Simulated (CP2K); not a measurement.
A self-consistent single point of Be (P6_3/mmc, 2 atoms in the cell) with CP2K.

Level of theory: PBE, GPW, DZVP-MOLOPT-PBE-GTH basis, GTH-PBE potentials (POTENTIAL_UZH) (CP2K).

The change in words: lattice scaled by 0.98. Reference geometry:
```
Be
1.0
    2.23896     0.00000     0.00000
   -1.11948     1.93900     0.00000
    0.00000     0.00000     3.53335
Be
2
Direct
  0.33333   0.66667   0.75000
  0.66667   0.33333   0.25000
```

Reference input (self-consistent single point, DFT PBE, GPW, DZVP-MOLOPT-PBE-GTH basis, GTH-PBE potentials (POTENTIAL_UZH)): CUTOFF = 650 Ry; REL_CUTOFF = 50 Ry; SMEAR/METHOD = FERMI_DIRAC; ELECTRONIC_TEMPERATURE = 580.23 K; KPOINTS/SCHEME = MONKHORST-PACK 13 13 8; GAMMA_CENTERED = T; XC_FUNCTIONAL = PBE; Be/BASIS_SET = DZVP-MOLOPT-PBE-GTH-q4; Be/POTENTIAL = GTH-PBE-q4; METHOD = GPW; EPS_DEFAULT = 1e-10; NGRIDS = 5. This run's input differs from it in these lines:

```diff
@@ -64,4 +64,4 @@
     &CELL
-      ABC 2.23896200 2.23896203 3.53335500
-      ALPHA_BETA_GAMMA 90.00000000 90.00000000 119.99999962
+      ABC 2.19418300 2.19418256 3.46268800
+      ALPHA_BETA_GAMMA 90.00000000 90.00000000 119.99999155
       PERIODIC XYZ
@@ -69,4 +69,4 @@
     &COORD
-      Be      -0.00000112     1.29266598     2.65001625
-      Be       1.11948212     0.64633202     0.88333875
+      Be      -0.00000076     1.26681263     2.59701600
+      Be       1.09709276     0.63340537     0.86567200
     &END COORD
```

The program printed (abridged):

```
 SCF WAVEFUNCTION OPTIMIZATION

  Step     Update method      Time    Convergence         Total energy    Change
     1 NoMix/Diag. 0.30E+00      -     1.21548876       -30.1290991779 -3.01E+01
     2 Broy./Diag. 0.30E+00      -     0.00182700       -29.3209346634  8.08E-01
     3 Broy./Diag. 0.30E+00      -     0.00524865       -29.3075534449  1.34E-02
     4 Broy./Diag. 0.30E+00      -     0.00032833       -29.3111949368 -3.64E-03
     5 Broy./Diag. 0.30E+00      -     0.00042649       -29.3184912203 -7.30E-03
     6 Broy./Diag. 0.30E+00      -     0.00003121       -29.3190063067 -5.15E-04
   [... 2 lines left out ...]
     9 Broy./Diag. 0.30E+00      -     0.00000199       -29.3193293536  1.05E-05
    10 Broy./Diag. 0.30E+00      -     0.00000017       -29.3193279860  1.37E-06
    11 Broy./Diag. 0.30E+00      -     0.00000035       -29.3193255770  2.41E-06
    12 Broy./Diag. 0.30E+00      -     9.9751E-09       -29.3193254403  1.37E-07
  *** SCF run converged in    12 steps ***

  Overlap energy of the core charge distribution:               0.00000000000000
  Self energy of the core charge distribution:                -27.77548719004339
  Core Hamiltonian energy:                                      1.11612289062620
  Hartree energy:                                               3.08698146686855
  Exchange-correlation energy:                                 -5.74691220015622
  Electronic entropic energy:                                  -0.00003040757031
  Fermi energy:                                                 0.30883316538346

  Total energy:                                               -29.31932544027922
  Total energy (extrapolated to T->0):                        -29.31931023649406

                     Mulliken Population Analysis

   [... lines left out ...]

 STRESS| Analytical stress tensor [bar]
 STRESS|                        x                   y                   z
 STRESS|      x        1.55485436992E+05  -4.76051794041E+01  -2.59783461973E-07
 STRESS|      y       -4.76051794041E+01   1.55431510360E+05  -4.52445005460E-07
 STRESS|      z       -2.59783461973E-07  -4.52445005460E-07   1.28408250567E+05
 STRESS| 1/3 Trace                                             1.46441732640E+05
```

The run converged in 12 iterations. Against the reference run the free energy rises by 27.1 meV/atom and the pressure goes from 4.97 to 14.64 GPa.

The starting cell comes from a database of computed structures (which also holds hypothetical and non-ambient phases and stackings), without a prior relaxation at this level. Its lattice was rescaled by a random factor within 2.5 % of one. For this run, on top of that: lattice scaled by 0.98. Values carry the incompleteness of an atom-centred basis. With a pressure of about 15 GPa the cell is away from its equilibrium volume at this level.

Cost on one core of a shared machine: roughly 70 s.
